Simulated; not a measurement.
The reference is MgTe in the wurtzite structure (space group P6_3mc, No. 186; a = 4.6085 Å, c = 7.5007 Å). Axes: x lies along a and z along c of the hexagonal cell.

It is then changed as follows: biaxial strain −1.65 %, plane normal [001], relaxed out of plane (Cartesian); in-plane vectors clamped, the third vector and the atoms free.

Levels (PAW): PBE (420 eV, spin-orbit coupling left out); r2SCAN (500 eV, scalar-relativistic without spin-orbit coupling); HSE06 (420 eV, scalar-relativistic without spin-orbit coupling); PBE+SOC (420 eV, noncollinear with spin-orbit coupling).

At the geometry relaxed with PBE, these levels gave the following band gaps, in shuffled order: (a) 2.11 eV, (b) 2.38 eV, (c) 3.22 eV, (d) 3.07 eV.

### Question
Match each gap to its level.

### Answer
(a) PBE+SOC; (b) PBE; (c) HSE06; (d) r2SCAN.

Single points use the geometry relaxed with PBE. Differences between runs with and without spin-orbit coupling are approximate. Spin-orbit coupling, missing from the scalar runs, can matter with Te. Whether these cells are dynamically stable was not tested.
